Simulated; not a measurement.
Data:

```
CELL_PARAMETERS angstrom
      4.05039     0.00000     0.00000
      0.00000     5.72812     0.00000
      0.00000     0.00000    19.05039
ATOMIC_POSITIONS crystal
  As 0.75000 0.50287 0.38197
  Al 0.25000 0.28974 0.41517
  As 0.25000 0.96231 0.50000
  Al 0.75000 0.70246 0.50000
  As 0.75000 0.50287 0.61803
  Al 0.25000 0.28974 0.58483
```

No spin polarisation.

Method: PBE, PAW, cutoff 420 eV, no SOC, earlier PAW set. Γ-centred 8×6×1 mesh, Fermi–Dirac width 0.05 eV. The cell is a slab with vacuum along z.

Question: Predict the gap character, valence-band top at Γ and smallest direct gap.

Answer: The gap character comes out as indirect, Γ → X and the valence-band top at Γ (three highest levels, from the VBM) is 0.00, -0.59, -0.62 eV. The smallest direct gap is 0.60 eV.

Stability against distortions was not tested. The cell was made from AlAs in the zinc blende structure (space group F-43m, No. 216) by this change: a free-standing slab of 3 layers (6 atoms, 2 a layer) is cut normal to [110], with 15 Å of vacuum and the in-plane cell held at bulk.
